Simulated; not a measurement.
CsPbCl3, response to strain

Base system: CsPbCl$_{3}$ in the cubic perovskite structure (space group Pm-3m, No. 221; a = 5.674 Å). Axes: x, y, z lie along the cube axes.

Strains are applied to the cell and any free atomic positions relax; under biaxial strain the out-of-plane vector relaxes too.

Levels (PAW): r2SCAN (500 eV, scalar-relativistic without spin-orbit coupling); HSE06 (420 eV, no spin-orbit coupling).

Band gaps by level, all at the geometries relaxed with r2SCAN:

| case | r2SCAN | HSE06 |
|---|---|---|
| base | 2.46 eV | 2.78 eV |
| biaxial strain +0.36 %, plane normal [001], relaxed out of plane | 2.47 eV | (withheld) |
| strain tensor (xx, yy, zz, yz, xz, xy) = (−0.52, −1.98, −1.23, +0.39, −0.14, +0.62) % | 2.22 eV | (withheld) |

Q: Complete the table.

A: 
- biaxial strain +0.36 %, plane normal [001], relaxed out of plane, HSE06: 2.80 eV
- strain tensor (xx, yy, zz, yz, xz, xy) = (−0.52, −1.98, −1.23, +0.39, −0.14, +0.62) %, HSE06: 2.53 eV

Single points use the geometry relaxed with r2SCAN. The hybrid gap comes from the SCF mesh plus the semilocal run's edge points and a few special points and is an upper bound. Spin-orbit coupling, missing from the scalar runs, can matter with Pb. Stability against distortions was not tested. Many cubic perovskites are stable only at high temperature; tilts and polar distortions were not tested. This is not the structure that CsPbCl3 has at room temperature and ambient pressure.
